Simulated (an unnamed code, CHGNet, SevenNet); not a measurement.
Tetragonal perovskite PbTiO3, elastic constant C11

Reference value: 237 GPa (measured, room temperature, no zero-point or thermal correction; as tabulated in arXiv:0803.1729).

### Question
What do CHGNet 0.3.0, SevenNet-l3i5, LDA, PBE, PBEsol, r²SCAN, HSE06 give, and how far is each from the reference?

### Answer

```tsv
level (code)	value (GPa)	cell (Å³/atom)	difference (%)
CHGNet 0.3.0	125	14.49	-47
SevenNet-l3i5	165	14.14	-30
LDA (unnamed code)	286	12.05	+21
PBE (unnamed code)	170	14.10	-28
PBEsol (unnamed code)	239	12.71	+0.8
r²SCAN (unnamed code)	219	13.25	-7.6
HSE06 (unnamed code)	196	13.59	-17.3
```

The reference is not for a static lattice or low temperature, so close values are not ranked against it. Off by more than 25 %, or 35 % on the side where a correction would as a rule narrow the miss (bounds picked here): CHGNet 0.3.0 (-47 %), SevenNet-l3i5 (-30 %), PBE (-28 %).

The reference isn't brought to a static lattice, while the calculations are for one, so the differences are not the levels' errors alone. A static lattice is as a rule stiffer than a warm one, by over a tenth in soft solids.  Density-functional levels without +SOC have no spin–orbit coupling. Each level is taken at its own relaxed cell, and these differ in shape: c is 4.05 Å in LDA and 4.27 Å in PBEsol, but 4.78 Å in PBE, 4.79 Å in SevenNet-l3i5 (nearly PBE's cell) and 5.01 Å in CHGNet 0.3.0, while a stays near 3.8 to 3.9 Å. Cutoffs differ between the levels. The unnamed code's density-functional and Hartree–Fock values are scalar-relativistic unless marked +SOC, with PAW data made under PBE.

Machine-learned potentials (CHGNet 0.3.0, SevenNet-l3i5) are trained on DFT data: a solid inside that data is no test of them.

Differences are worked out from the printed values.

The unnamed code is a quantum-chemistry and plane-wave program.
